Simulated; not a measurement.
CdSe under load (space group P6_3mc), PBE with spin-orbit coupling, rigid bands. Condition of this run: uniaxial stress along c of -1.4 GPa (compression positive) (the target of the relaxation). Band gap 0.47 eV, N_c = 4.50e17 cm⁻³ and N_v = 1.18e19 cm⁻³ at 300 K, conductivity masses along x (a = (4.27, 0.00, 0.00) Å; b = (-2.14, 3.70, 0.00) Å; c = (0.00, 0.00, 7.19) Å) of 0.0742 mₑ (electrons) and 0.519 mₑ (holes). Take k_BT = 0.02585 eV.

Task: Find the intrinsic carrier density and the intrinsic Fermi level.

Result: n_i = √(N_c N_v) exp(−E_g/2k_BT) = 2.30e18 × exp(−9.09) = 2.6e14 cm⁻³. The level lies (k_BT/2) ln(N_v/N_c) = 42 meV from mid-gap (positive towards the conduction band). Each 0.1 eV added to the gap lowers n_i by a factor of 6.9.

Task: What thermal injection velocity √(2k_BT/πm) limits a ballistic channel along the direction named?

Result: 1.98e7 cm/s for electrons and 7.47e6 cm/s for holes, a ratio of √(m_h/m_e) = 2.64, for dilute carriers.

Task: A film of it is 8 nm thick, with its normal along the direction named. Estimate the confinement energies in an infinite well.

Result: ħ²π²/(2m t²) = 0.376 eV·nm²/(m/mₑ × t²) gives 79.2 meV for electrons and 11.3 meV for holes, so the gap would widen to about 0.56 eV. Finite barriers and nonparabolic bands lower this, and with several valleys or bands the heaviest mass along the normal sets the lowest level, not this average.

Rigid bands with the computed gap; masses take one relaxation time for all states. Geometry: cell and atoms relaxed with PBEsol.
